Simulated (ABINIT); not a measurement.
# Input and output of a self-consistent single point for La3Hf (Pm-3m, 4 atoms in the cell) (ABINIT)

Method: PBEsol, norm-conserving pseudopotentials (PseudoDojo nc-sr-04 PBEsol standard) (plane waves; ABINIT).

The input file:

```
# La3Hf, PseudoDojo nc-sr-04 PBEsol standard
pp_dirpath "./"
pseudos "La.upf, Hf.upf"
acell 9.6645280534 9.6645280534 9.6645280534
rprim
         1.0000000000    0.0000000000    0.0000000000
         0.0000000000    1.0000000000    0.0000000000
         0.0000000000    0.0000000000    1.0000000000
natom 4
ntypat 2
znucl 57 72
typat 1 1 1 2
xcart
         0.0000000000    4.8322640267    4.8322640267
         4.8322640267    0.0000000000    4.8322640267
         4.8322640267    4.8322640267    0.0000000000
         0.0000000000    0.0000000000    0.0000000000
ecut 55 Ha
occopt 7
tsmear 0.136 eV
nband 30
kptopt 1
ngkpt 4 4 4
nshiftk 1
shiftk 0 0 0
nstep 80
toldfe 1.0e-09
prtwf 0
prtden 0
prtvol 1
enunit 2
```

Output (repeated stretches shortened):

```
 Symmetries : space group Pm -3 m (#221); Bravais cP (primitive cubic)

 -outvars: echo values of preprocessed input variables --------
            acell      9.6645280534E+00  9.6645280534E+00  9.6645280534E+00 Bohr
             ecut      5.50000000E+01 Hartree
           enunit           2
              ixc     -116133
         kptrlatt        4    0    0      0    4    0      0    0    4
          kptrlen      3.86581122E+01
            natom           4
            nband          30
            ngfft          72      72      72
             nkpt          10
            nstep          80
             nsym          48
           ntypat           2
           occopt           7
          spgroup         221
           toldfe      1.00000000E-09 Hartree
           tsmear      4.99790825E-03 Hartree
            typat      1  1  1  2
             xred      0.0000000000E+00  5.0000000000E-01  5.0000000000E-01
                       5.0000000000E-01  0.0000000000E+00  5.0000000000E-01
                       5.0000000000E-01  5.0000000000E-01  0.0000000000E+00
                       0.0000000000E+00  0.0000000000E+00  0.0000000000E+00
            znucl       57.00000   72.00000

== DATASET  1 ==================================================================

 Real(R)+Recip(G) space primitive vectors, cartesian coordinates (Bohr,Bohr^-1):
 R(1)=  9.6645281  0.0000000  0.0000000  G(1)=  0.1034712  0.0000000  0.0000000
 R(2)=  0.0000000  9.6645281  0.0000000  G(2)=  0.0000000  0.1034712  0.0000000
 R(3)=  0.0000000  0.0000000  9.6645281  G(3)=  0.0000000  0.0000000  0.1034712
 Unit cell volume ucvol=  9.0269690E+02 bohr^3
 Angles (23,13,12)=  9.00000000E+01  9.00000000E+01  9.00000000E+01 degrees

 getcut: wavevector=  0.0000  0.0000  0.0000  ngfft=  72  72  72
         ecut(hartree)=     55.000   => boxcut(ratio)=   2.23154

12 -116133 3 -1 1812                          pspcod,pspxc,lmax,lloc,mmax
     nproj     2     2     2     2

12 -116133 3 -1 1656                          pspcod,pspxc,lmax,lloc,mmax
     nproj     2     2     2     2

   4.91610476E+03                                ecore*ucvol(ha*bohr**3)

_setup2: Arith. and geom. avg. npw (full set) are   17589.703   17589.672

--- !BeginCycle
solver: {iscf: 7, nstep: 80, nline: 4, wfoptalg: 0, }
tolerances: {toldfe: 1.00E-09, }
...

     iter   Etot(hartree)      deltaE(h)  residm     vres2
 ETOT  1  -161.45253057612    -1.615E+02 4.207E-02 3.357E+03
 ETOT  2  -160.98668416124     4.658E-01 1.156E-02 1.433E+04
 ETOT  3  -161.67046547649    -6.838E-01 1.897E-02 2.016E+02
 ETOT  4  -161.68233935037    -1.187E-02 1.203E-02 3.772E+01
 ETOT  5  -161.68443351357    -2.094E-03 7.376E-03 3.177E+01
 ETOT  6  -161.68662958868    -2.196E-03 4.090E-03 2.841E-01
   [... 22 lines left out ...]
 ETOT 29  -161.68737547378     1.820E-09 1.485E-04 1.160E-04
 ETOT 30  -161.68737547891    -5.128E-09 1.699E-04 5.301E-05
 ETOT 31  -161.68737548185    -2.940E-09 1.332E-04 4.510E-06
 ETOT 32  -161.68737548233    -4.866E-10 1.626E-04 8.938E-07
 ETOT 33  -161.68737548261    -2.736E-10 1.279E-04 3.817E-07

 At SCF step   33, etot is converged :
  for the second time, diff in etot=  2.736E-10 < toldfe=  1.000E-09

 Cartesian components of stress tensor (hartree/bohr^3)
  sigma(1 1)=  1.37472561E-04  sigma(3 2)=  0.00000000E+00
  sigma(2 2)=  1.37472561E-04  sigma(3 1)=  0.00000000E+00
  sigma(3 3)=  1.37472561E-04  sigma(2 1)=  0.00000000E+00

 ----iterations are completed or convergence reached----

 reduced coordinates (array xred) for    4 atoms
       0.000000000000      0.500000000000      0.500000000000
       0.500000000000      0.000000000000      0.500000000000
       0.500000000000      0.500000000000      0.000000000000
       0.000000000000      0.000000000000      0.000000000000
 cartesian forces (eV/Angstrom) at end:
    1     -0.00000000000000    -0.00000000000000    -0.00000000000000
    2     -0.00000000000000    -0.00000000000000    -0.00000000000000
    3     -0.00000000000000    -0.00000000000000    -0.00000000000000
    4     -0.00000000000000    -0.00000000000000    -0.00000000000000
 frms,max,avg= 0.0000000E+00 0.0000000E+00   0.000E+00  0.000E+00  0.000E+00 e/A
 length scales=  9.664528053400  9.664528053400  9.664528053400 bohr
              =  5.114247977638  5.114247977638  5.114247977638 angstroms
 Fermi (or HOMO) energy (hartree) =   0.30468   Average Vxc (hartree)=  -0.38011
 Eigenvalues (hartree) for nkpt=  10  k points:
 kpt#   1, nband= 30, wtk=  0.01563, kpt=  0.0000  0.0000  0.0000 (reduced coord)
  -1.99970   -0.89529   -0.88451   -0.88451   -0.84379   -0.84379   -0.84379   -0.31534
  -0.31534   -0.31534   -0.28473   -0.28473   -0.28473   -0.27032   -0.27032   -0.27032
   0.14568    0.21326    0.23232    0.23232    0.24886    0.24886    0.24886    0.35460
   0.35460    0.35460    0.36359    0.36776    0.36787    0.36791
      occupation numbers for kpt#   1
   2.00000    2.00000    2.00000    2.00000    2.00000    2.00000    2.00000    2.00000
   2.00000    2.00000    2.00000    2.00000    2.00000    2.00000    2.00000    2.00000
   2.00000    2.00000    2.00000    2.00000    2.00000    2.00000    2.00000    0.00000
   0.00000    0.00000    0.00000    0.00000    0.00000    0.00000
 prteigrs : prtvol=0 or 1, do not print more k-points.

 Fermi (or HOMO) energy (eV) =   8.29072   Average Vxc (eV)= -10.34326
 Eigenvalues (   eV  ) for nkpt=  10  k points:
 kpt#   1, nband= 30, wtk=  0.01563, kpt=  0.0000  0.0000  0.0000 (reduced coord)
 -54.41470  -24.36214  -24.06883  -24.06883  -22.96061  -22.96061  -22.96061   -8.58083
  -8.58083   -8.58083   -7.74796   -7.74796   -7.74796   -7.35567   -7.35567   -7.35567
   3.96408    5.80303    6.32175    6.32175    6.77192    6.77192    6.77192    9.64907
   9.64908    9.64909    9.89370   10.00730   10.01017   10.01142
 prteigrs : prtvol=0 or 1, do not print more k-points.

--- !EnergyTerms
comment             : Components of total free energy in Hartree
kinetic             :  3.98764765014083E+01
hartree             :  1.92939316728468E+01
xc                  : -3.90572264262632E+01
Ewald energy        : -1.20170250122245E+02
psp_core            :  5.44601929479950E+00
local_psp           : -8.09424319839514E+01
non_local_psp       :  1.38677507940672E+01
internal            : -1.61685730269338E+02
'-kT*entropy'       : -1.64521326897924E-03
total_energy        : -1.61687375482607E+02
total_energy_eV     : -4.39973723957318E+03
band_energy         : -1.62584525836199E+01
...

-Cartesian components of stress tensor (GPa)         [Pressure= -4.0446E+00 GPa]
- sigma(1 1)=  4.04458170E+00  sigma(3 2)=  0.00000000E+00
- sigma(2 2)=  4.04458170E+00  sigma(3 1)=  0.00000000E+00
- sigma(3 3)=  4.04458170E+00  sigma(2 1)=  0.00000000E+00

 Calculation completed.
```

The run converged in 33 iterations.

The starting cell comes from a database of computed structures (which also holds hypothetical and non-ambient phases and stackings), without a prior relaxation at this level. Its lattice was rescaled by a random factor within 2.5 % of one. With a pressure of about -4 GPa the cell is away from its equilibrium volume at this level.

Cost on one core of a shared machine: roughly 10 min.
